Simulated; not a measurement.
Base system: KCl in the rock salt structure (space group Fm-3m, No. 225; a = 6.381 Å). Axes: x, y, z lie along the cube axes.

All numbers come from DFT with PBE, PAW potentials and a 420 eV plane-wave cutoff, no spin-orbit coupling.

Before the change:

```
Property     Value
--------  --------
Pressure  0.00 GPa
```

It is then changed as follows: uniaxial strain ε_zz = +2.50 %, all other strain components held at zero; the atoms relax in the strained cell.

### Question
What happens to the energy relative to the base?

### Answer
The energy increases by 2.0 meV/atom.

### Question
What does the calculation give for the pressure after the change?

### Answer
The pressure (mean of the normal stresses, compression positive) goes from zero to -0.35 GPa.

Stability against distortions was not tested.
